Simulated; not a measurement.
**Cost against accuracy: kpoints.mp_grid.grid for Si₃N₄ (P1, 14 atoms in the cell)**

Cell: a = 7.6045 Å, b = 7.6045 Å, c = 2.9052 Å, α = 90.00°, β = 90.00°, γ = 120.00°.

Level of theory: HSE06, PAW files made with PBE (plane waves).

Base settings: basis.ecutwfc = 420 eV; kpoints.mp_grid.grid = 2 2 4; hamiltonian.xc = hse06; hamiltonian.pseudopotentials = {kind: paw} (the program's default PAW files); scf.occupations.method = fermi_dirac; scf.occupations.width = 0.01 eV.

Misses are taken against the tightest run, 3 3 6, which need not be fully converged itself. The energy is the free energy per atom.

Core times come from one kind of shared machine and are given to one figure; runs under 30 s give none.

The starting cell comes from a database of computed structures (which also holds hypothetical and non-ambient phases and stackings), without a prior relaxation at this level. Its atoms were displaced at random from the sites of space group no. 176. In the base run, forces exceed 1 eV/Å.

| kpoints.mp_grid.grid | energy less reference (meV/atom) | largest difference in the force on any atom (eV/Å) | core time / reference (rough) |
|---|---|---|---|
| 1 1 2 | 146.00 | 0.666 | – |
| 2 2 3 | 19.79 | 0.103 | 0.2 |
| 2 2 4 | 3.71 | 0.025 | 0.3 |
| 3 3 6 | 0.00 | 0.000 | 1 |

The last two settings still differ by 3.7 meV/atom, so the table cannot show that the reference is converged.

Coarsest setting among those run that, with all tighter ones, holds the energy within 10 meV/atom of the reference: 2 2 4, off by 3.7 meV/atom; it needs about 0.3 of the reference's time.

Keys are those of the program.
